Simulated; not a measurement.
KF (Fm-3m), r2SCAN, rigid bands. Condition of this run: functional r2SCAN on the same cell. Band gap 6.95 eV, N_c = 1.07e19 cm⁻³ and N_v = 2.67e21 cm⁻³ at 300 K, conductivity masses of 0.551 mₑ (electrons) and 5.37 mₑ (holes). Take k_BT = 0.02585 eV.

Problem. Find the intrinsic carrier density and the intrinsic Fermi level.

Solution. n_i = √(N_c N_v) exp(−E_g/2k_BT) = 1.69e20 × exp(−134.42) = 7.1e-39 cm⁻³. The level lies (k_BT/2) ln(N_v/N_c) = 71 meV from mid-gap (positive towards the conduction band). Each 0.1 eV added to the gap lowers n_i by a factor of 6.9.

Problem. A film of it is 5 nm thick. Estimate the confinement energies in an infinite well.

Solution. ħ²π²/(2m t²) = 0.376 eV·nm²/(m/mₑ × t²) gives 27.3 meV for electrons and 2.80 meV for holes, so the gap would widen to about 6.98 eV. Finite barriers and nonparabolic bands lower this, and with several valleys or bands the heaviest mass along the normal sets the lowest level, not this average.

Problem. What thermal injection velocity √(2k_BT/πm) limits a ballistic channel?

Solution. 7.25e6 cm/s for electrons and 2.32e6 cm/s for holes, a ratio of √(m_h/m_e) = 3.12, for dilute carriers.

Rigid bands with the computed gap; masses take one relaxation time for all states. Spin-orbit coupling is left out; where it splits the top of the valence band, N_v and the p-type Seebeck coefficient come out somewhat high without it. Geometry: cell and atoms relaxed with PBEsol.
